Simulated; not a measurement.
# A computed series for BeS: pressure series

Take BeS in the zinc blende structure (space group F-43m, No. 216; a = 4.876 Å) as the base.

Cell and atoms are relaxed at each pressure.

The values are results of PBE, PAW, 420 eV (no SOC), not measurements.

Notes on the quantities. hole mass: degenerate bands, along [100].

```json
[
 {"change": "base", "band gap": "3.15 eV", "smallest direct gap": "5.61 eV", "hole mass": "0.34, 0.57, 0.57 mₑ (at Γ)", "electron mass": "0.84 mₑ along k, 0.29 mₑ across (at X)"},
 {"change": "pressure −2 GPa", "band gap": "3.19 eV", "smallest direct gap": "5.55 eV", "hole mass": "0.33, 0.59, 0.59 mₑ (at Γ)", "electron mass": "0.85 mₑ along k, 0.29 mₑ across (at X)"},
 {"change": "pressure −1 GPa", "band gap": "3.17 eV", "smallest direct gap": "5.59 eV", "hole mass": "0.33, 0.58, 0.58 mₑ (at Γ)", "electron mass": "0.84 mₑ along k, 0.29 mₑ across (at X)"},
 {"change": "pressure 0.9 GPa", "band gap": "3.12 eV", "smallest direct gap": "5.63 eV", "hole mass": "0.34, 0.57, 0.57 mₑ (at Γ)", "electron mass": "0.29 mₑ across (at X)"},
 {"change": "pressure 2.1 GPa", "band gap": "3.10 eV", "smallest direct gap": "5.63 eV", "hole mass": "0.34, 0.56, 0.56 mₑ (at Γ)", "electron mass": "0.83 mₑ along k, 0.29 mₑ across (at X)"},
 {"change": "pressure 4.5 GPa", "band gap": "3.04 eV", "smallest direct gap": "5.63 eV", "hole mass": "0.34, 0.54, 0.54 mₑ (at Γ)", "electron mass": "0.82 mₑ along k, 0.28 mₑ across (at X)"},
 {"change": "pressure 9 GPa", "band gap": "2.95 eV", "smallest direct gap": "5.61 eV", "hole mass": "0.35, 0.52, 0.52 mₑ (at Γ)", "electron mass": "0.81 mₑ along k, 0.28 mₑ across (at X)"},
 {"change": "pressure 15 GPa", "band gap": "2.83 eV", "smallest direct gap": "5.57 eV", "hole mass": "0.35, 0.49, 0.49 mₑ (at Γ)", "electron mass": "0.78 mₑ along k, 0.27 mₑ across (at X)"},
 {"change": "pressure 22.5 GPa", "band gap": "2.69 eV", "smallest direct gap": "5.52 eV", "hole mass": "0.36, 0.46, 0.46 mₑ (at Γ)", "electron mass": "0.78 mₑ along k, 0.26 mₑ across (at X)"},
 {"change": "pressure 30 GPa", "band gap": "2.57 eV", "smallest direct gap": "5.47 eV", "hole mass": "0.37, 0.44, 0.44 mₑ (at Γ)", "electron mass": "0.77 mₑ along k, 0.26 mₑ across (at X)"}
]
```

Load acts through the strain it causes; cell and atoms are relaxed under it. Masses are band curvatures over ±0.01 Å⁻¹ around the edge. Along k means along the line from Γ to the band edge. Whether these cells are dynamically stable was not tested. Competing high-pressure phases were not computed.
